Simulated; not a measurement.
Take BaZrO3 in the cubic perovskite structure (space group Pm-3m, No. 221) as the base.

```
CELL_PARAMETERS angstrom
      4.18064     0.00000     0.00000
      0.00000     4.18064     0.00000
      0.00000     0.00000     4.18064
ATOMIC_POSITIONS crystal
  Ba 0.00000 0.00000 0.00000
  Zr 0.50000 0.50000 0.50000
  O  0.50000 0.00000 0.50000
  O  0.00000 0.50000 0.50000
  O  0.50000 0.50000 0.00000
```

Cartesian axes are those of the cell as printed.

Calculations: PBEsol, scalar-relativistic without spin-orbit coupling.

Base values:

```
Item                            Result
-----------------------------  -------
Shortest interatomic distance  2.090 Å
```

It is then changed as follows: biaxial strain −0.50 %, plane normal [111], relaxed out of plane (Cartesian); in-plane vectors clamped, the third vector and the atoms free.

Question: What does the calculation give for the shortest interatomic distance after the change?

Answer: The shortest interatomic distance drops by 0.004 Å to 2.086 Å.

Question: Predict the new out-of-plane strain.

Answer: The out-of-plane strain amounts to +0.39 %.

Question: What does the calculation give for the in-plane stress after the change?

Answer: The mean in-plane stress (compression positive) comes out as +1.5 GPa.

Question: Estimate the effect on the energy relative to the base.

Answer: The energy increases by 0.6 meV/atom.

No phonon test of stability was made.
